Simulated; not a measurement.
Worked calculations on one periodic cell of amorphous Hf18O41Ta2: Hf18O41Ta2, 61 atoms, volume 791.0 Å³, made by a melt-quench on the CHGNet potential and relaxed with DFT. O atoms were pushed apart under 1.9 Å during the dynamics, to hinder bonds among them. It is a model cell: composition and starting density were chosen by hand, and all elements were melted together. Cycles of charging were run to anneal it. The numbers are results of PBE, scalar-relativistic without spin-orbit coupling (plane waves to 420 eV, PAW), not measurements. Sampling: a 2×2×2 Γ-centred mesh; Fermi-Dirac width 0.02 eV; no spin polarisation. Its volume was held where the quench left it, its shape was free, and it stands at a mean pressure of 1.6 GPa with stress components up to 1.8 GPa; the relaxation ran on the zone centre alone. Its density went from a set 8.88 to 8.88 g/cm³. The cell is small and was quenched far faster than a real film, so it is one sample of the glass.

Q: Count formal charges (Hf +4, O -2, Ta +5). What does the count lead one to expect at the Fermi level, and what does the calculation give?

A: 18 × (+4) + 41 × (-2) + 2 × (+5) = 0. The charges balance, so the anion-derived valence states can be full and a gap can open. On this mesh the highest filled and lowest empty level lie 4.00 eV apart, the PBE gap of this cell, with a localised state at one edge or both.

Four energies for an added electron at PBE on the zone centre alone (charged cells in a uniform background, spin-polarised): neutral at the neutral geometry -326209.281 eV; charged at the neutral geometry -326193.691 eV; charged and relaxed -326193.911 eV; neutral at the charged geometry -326208.680 eV.

Q: Find the two relaxation energies and their sum, the reorganisation energy.

A: On charging: -326193.691 − (-326193.911) = 0.220 eV. On discharging: -326208.680 − (-326209.281) = 0.601 eV. The sum is 0.821 eV. The carrier's level spreads over 7 of the 61 atoms' worth, so it counts as partly localised, most on one Ta atom with neighbours O 1.85 Å, O 1.89 Å, O 1.90 Å, O 2.02 Å, O 2.08 Å (neutral geometry). The values are uncorrected: the image energy of a point charge in this cell, 2.84 × 14.40 / (2 × 9.2) = 2.2 eV before screening, is screened by electrons alone at the fixed geometry and by ions too after relaxing, and the carrier can be spread before it relaxes, so each term can be off by up to that value times 1/ε∞, some tenths of an eV. PBE's self-interaction favours spread-out carriers, so a hybrid can localise more.

Four energies for a hole at PBE on the zone centre alone (charged cells in a uniform background, spin-polarised): neutral at the neutral geometry -326209.281 eV; charged at the neutral geometry -326220.709 eV; charged and relaxed -326220.935 eV; neutral at the charged geometry -326208.545 eV.

Q: Find the two relaxation energies and their sum, the reorganisation energy.

A: On charging: -326220.709 − (-326220.935) = 0.226 eV. On discharging: -326208.545 − (-326209.281) = 0.736 eV. The sum is 0.962 eV. The carrier's level spreads over 3 of the 61 atoms' worth, so it counts as localised, most on one O atom with neighbours Hf 1.96 Å, Hf 2.00 Å (neutral geometry). The values are uncorrected: the image energy of a point charge in this cell, 2.84 × 14.40 / (2 × 9.2) = 2.2 eV before screening, is screened by electrons alone at the fixed geometry and by ions too after relaxing, and the carrier can be spread before it relaxes, so each term can be off by up to that value times 1/ε∞, some tenths of an eV. PBE's self-interaction favours spread-out carriers, so a hybrid can localise more.
